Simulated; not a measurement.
**Step by step: surface energy of the ZnCu(110) slab, the mean of its two faces**

Consider the surface energy of the ZnCu(110) slab, the mean of its two faces. Reaction: 7 ZnCu (CsCl type) → cell A.

A: a slab of ZnCu (CsCl type, Pm-3m) cut along (110), 14 atoms, rectangular cell of 4.19 × 2.96 Å (12.4 Å²), symmetry Pmmm, 12.8 Å thick under 16 Å of vacuum, in-plane vectors held at the crystal's; planes from bottom to top: ZnCu × 7; all atoms within 0.5 Å of the crystal's sites, so no reconstruction; spin state with PBE: run without spin.

The program with PAW potentials; structures come from PBE relaxations, nuclei static, no net charge. The program runs with its PAW set soft_1. Other levels take these structures. The lattices are those relaxed with PBE, so at other levels the solids can be strained, which adds to the spread. A dispersion term (D3(BJ), or D4 for r2SCAN) was computed beside these levels and is taken off wherever the name lacks it.

Total energies of the cells in eV, at zero smearing width. They compare only within one column; the weights balance every element.

```
cell               atoms  weight        r2SCAN     r2SCAN+D4
-----------------  -----  ------  ------------  ------------
A: ZnCu(110) slab     14      +1  -69697.74999  -69699.56411
ZnCu (CsCl type)       2      −7   -9957.13115   -9957.44052
```

r2SCAN: (-69697.74999) − 7 × (-9957.13115) = 2.1680 eV; dividing by 2 × 12.425 Å² and converting at 16.022 J/m² per eV/Å² gives 1.40 J/m².

r2SCAN+D4: (-69699.56411) − 7 × (-9957.44052) = 2.5196 eV; dividing by 2 × 12.425 Å² and converting at 16.022 J/m² per eV/Å² gives 1.62 J/m².
